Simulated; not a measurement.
A stack in vacuum: Co-slab (√7×√7) on MoSe2 (2×2), started at parallel, shifted by (1/3,2/3) (MoSe2 trigonal-prismatic (1H); layers strained to one cell; started ferromagnetic); the local minimum reached from a spacing of 2.9 Å, and another start can end elsewhere.

The numbers are results of PBE+D3(BJ) (plane waves to 420 eV, PAW), not measurements. No spin–orbit coupling. Its k-point mesh 6×6×1, Fermi–Dirac width 0.05 eV. A dipole correction is on.

Q: Predict its spacing, binding and band alignment.

A: 
- gap between facing atomic planes = 2.25 Å
- step of the vacuum level across the stack (top less bottom) = +0.58 eV
- in-plane strain of Co-slab against the same thin slab relaxed alone = +1.5 %
- interaction energy of the frozen layers = -99.9 meV/Å²
- interaction energy without the D3 term at this geometry = -32.1 meV/Å²
- work functions of the lower and upper faces = 4.41 and 4.99 eV
- estimate of the barrier from a rigid shift of the sheet's edges = withheld, since binding this strong or this close can mix the sheet's bands with the metal's
- work function of the free Co-slab face = 4.96 eV
- electron barrier by the Schottky–Mott rule, from the layers frozen as in the stack = 1.22 eV
